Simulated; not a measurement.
Consider the energy change on adding H to slab B from H2 (gas). Reaction: cell B + 1/2 H2 (gas) → cell A. The sign is products less reactants.

Cell A: a slab of Cu (fcc, Fm-3m) cut along (111), 38 atoms, hexagonal cell of 7.70 Å (51.3 Å²), symmetry P3m1, 9.6 Å thick under 16 Å of vacuum, in-plane vectors held at the crystal's; planes from bottom to top: Cu9 × 4 | Cu | H, its two faces unlike (dipole correction applied); added, foreign or displaced atoms, above the top plane: CuH bound through Cu to 3 Cu at 2.44 Å; against B it holds H more, on a cell with nine atoms a plane; spin state with PBE: run without spin, k-point mesh 6×6×1.
```xyz
38
Lattice="7.6982 0.0000 0.0000 3.8491 6.6668 0.0000 0.0000 0.0000 25.7489" Properties=species:S:1:pos:R:3 pbc="T T T"
Cu     0.0007     0.0004     8.0379
Cu     2.5654     0.0004     8.0379
Cu     5.1321    -0.0015     8.0427
Cu     1.2830     2.2215     8.0379
Cu     3.8479     2.2216     8.0394
Cu     6.4164     2.2216     8.0394
Cu     2.5648     4.4453     8.0427
Cu     5.1321     4.4459     8.0394
Cu     7.6995     4.4453     8.0427
Cu     1.2830     0.7408    10.1091
Cu     3.8483     0.7391    10.1111
Cu     6.4160     0.7391    10.1111
Cu     2.5642     2.9632    10.1111
Cu     5.1321     2.9630    10.1060
Cu     7.7001     2.9632    10.1111
Cu     3.8480     5.1869    10.1111
Cu     6.4163     5.1869    10.1111
Cu     8.9813     5.1853    10.1194
Cu     7.6967     1.4824    12.1766
Cu     2.5676     1.4824    12.1766
Cu     5.1321     1.4800    12.1756
Cu     8.9813     3.7045    12.1923
Cu     3.8478     3.7046    12.1756
Cu     6.4165     3.7046    12.1756
Cu    10.2637     5.9258    12.1923
Cu     5.1321     5.9244    12.1766
Cu     7.6988     5.9258    12.1923
Cu     0.0024     0.0014    14.2430
Cu     2.5637     0.0014    14.2430
Cu     5.1321     0.0038    14.2667
Cu     1.2830     2.2195    14.2430
Cu     3.8364     2.2149    14.2494
Cu     6.4279     2.2149    14.2494
Cu     2.5694     4.4427    14.2667
Cu     5.1321     4.4593    14.2494
Cu     7.6949     4.4427    14.2667
Cu     5.1321     2.9630    16.1767
H      5.1321     2.9630    17.6836
```

Cell B: a slab of Cu (fcc, Fm-3m) cut along (111), 37 atoms, hexagonal cell of 7.70 Å (51.3 Å²), symmetry P3m1, 8.1 Å thick under 16 Å of vacuum, in-plane vectors held at the crystal's; planes from bottom to top: Cu9 × 4 | Cu, its two faces unlike (dipole correction applied); added, foreign or displaced atoms, above the top plane: Cu bound to 3 Cu at 2.39 Å; spin state with PBE: run without spin, k-point mesh 6×6×1.
```yaml
crystal:
  lattice:
    - [7.69821, 0.00000, 0.00000]
    - [3.84911, 6.66685, 0.00000]
    - [0.00000, 0.00000, 24.24310]
  atoms:
    - { symbol: Cu, position: [0.00008, 0.00008, 0.33151] }
    - { symbol: Cu, position: [0.33317, 0.00008, 0.33151] }
    - { symbol: Cu, position: [0.66674, 0.99986, 0.33175] }
    - { symbol: Cu, position: [0.00008, 0.33317, 0.33151] }
    - { symbol: Cu, position: [0.33324, 0.33324, 0.33152] }
    - { symbol: Cu, position: [0.66686, 0.33324, 0.33152] }
    - { symbol: Cu, position: [0.99986, 0.66674, 0.33175] }
    - { symbol: Cu, position: [0.33324, 0.66686, 0.33152] }
    - { symbol: Cu, position: [0.66674, 0.66674, 0.33175] }
    - { symbol: Cu, position: [0.11111, 0.11111, 0.41716] }
    - { symbol: Cu, position: [0.44455, 0.11063, 0.41696] }
    - { symbol: Cu, position: [0.77815, 0.11063, 0.41696] }
    - { symbol: Cu, position: [0.11063, 0.44455, 0.41696] }
    - { symbol: Cu, position: [0.44444, 0.44444, 0.41674] }
    - { symbol: Cu, position: [0.77815, 0.44455, 0.41696] }
    - { symbol: Cu, position: [0.11063, 0.77815, 0.41696] }
    - { symbol: Cu, position: [0.44455, 0.77815, 0.41696] }
    - { symbol: Cu, position: [0.77778, 0.77778, 0.41750] }
    - { symbol: Cu, position: [0.88798, 0.22267, 0.50228] }
    - { symbol: Cu, position: [0.22267, 0.22267, 0.50228] }
    - { symbol: Cu, position: [0.55561, 0.22212, 0.50201] }
    - { symbol: Cu, position: [0.88879, 0.55575, 0.50309] }
    - { symbol: Cu, position: [0.22212, 0.55561, 0.50201] }
    - { symbol: Cu, position: [0.55561, 0.55561, 0.50201] }
    - { symbol: Cu, position: [0.88879, 0.88879, 0.50309] }
    - { symbol: Cu, position: [0.22267, 0.88798, 0.50228] }
    - { symbol: Cu, position: [0.55575, 0.88879, 0.50309] }
    - { symbol: Cu, position: [0.00021, 0.00021, 0.58764] }
    - { symbol: Cu, position: [0.33291, 0.00021, 0.58764] }
    - { symbol: Cu, position: [0.66637, 0.00059, 0.58894] }
    - { symbol: Cu, position: [0.00021, 0.33291, 0.58764] }
    - { symbol: Cu, position: [0.33121, 0.33121, 0.58765] }
    - { symbol: Cu, position: [0.67091, 0.33121, 0.58765] }
    - { symbol: Cu, position: [0.00059, 0.66637, 0.58894] }
    - { symbol: Cu, position: [0.33121, 0.67091, 0.58765] }
    - { symbol: Cu, position: [0.66637, 0.66637, 0.58894] }
    - { symbol: Cu, position: [0.44444, 0.44444, 0.66421] }
```

Reference: an isolated H2 molecule (singlet) in a box of 11 × 11 × 13 Å.

All numbers come from an electronic-structure code, plane waves with PAW, its PAW set soft_1, cutoff 420 eV, 500 eV for r2SCAN. The structures are at rest with PBE, within the held lattices; other levels are single points on them. Neutral cells; Fermi-Dirac smearing of at most 0.10 eV in the solids, energies taken to zero width. The lattices are those relaxed with PBE, so at other levels the solids can be strained, which adds to the spread. Larger cells are relaxed from a start prepared with the learned potential CHGNet, on a coarser mesh till forces fall under 0.03 eV/Å, which some starts already meet. A dispersion term (D3(BJ), or D4 for r2SCAN) was computed beside these levels and is taken off wherever the name lacks it. Nuclei at rest; no vibrational terms. Cells are local rest points, mostly with their start's symmetry. No correction for cell size. Cell A has symmetry P3m1 and got no random move, so less symmetric positions, which may lie lower, weren't tried. Cell B has symmetry P3m1 and got no random move, so less symmetric positions, which may lie lower, weren't tried.

Q: What is the computed value (r2SCAN)?

A: 0.33 eV, for cell B + 1/2 H2 (gas) → cell A.

Q: How does the value move with the functional?

A: 
| Method | value (eV) | less r2SCAN |
|---|---|---|
| PBE | 0.36 | 0.03 |

The levels span only 0.03 eV, too little to tell them apart.
